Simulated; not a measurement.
HfO₂ (model structure, started from the 3R-MoS2 type, R3m, No. 160, 3 atoms in the cell)

Computed with HSE06 form with 10 % exact exchange (plane waves, PAW).

Run with plane-wave cutoff 460 eV, 10×10×10 k mesh, Fermi–Dirac smearing 0.01 eV, scalar-relativistic PAW data made under PBE.

Cell (relaxed with PBE-D3(BJ)):

```xyz
3
Lattice="1.5553 0.8979 4.8208 -1.5553 0.8979 4.8208 0.0000 -1.7959 4.8208" Properties=species:S:1:pos:R:3 pbc="T T T"
Hf     0.0000     0.0000    -0.0030
O      0.0000     0.0000    10.8042
O      0.0000     0.0000     8.4815
```

For HfO₂ (model structure, started from the 3R-MoS2 type, R3m, No. 160, 3 atoms in the cell), the band gap is 1.98 eV, the smallest direct gap on the k points sampled comes out as 2.66 eV and the direct gap at Γ is 3.28 eV.

Note: the relaxation could raise the start's symmetry but not lower it, so the cell can be a saddle point; cell and atoms aren't relaxed at this level (largest force component 0.27 eV/Å, pressure 0.6 GPa).

Spin–orbit coupling is not included.

The computed numbers hold no vibrational or temperature effects.

The result took roughly 17 core-minutes.

A model structure was made by putting elements into a prototype or built by hand; it is no filed structure, need not be a known phase, and can be a saddle point held by its symmetry.

The program is a code for electronic structure.
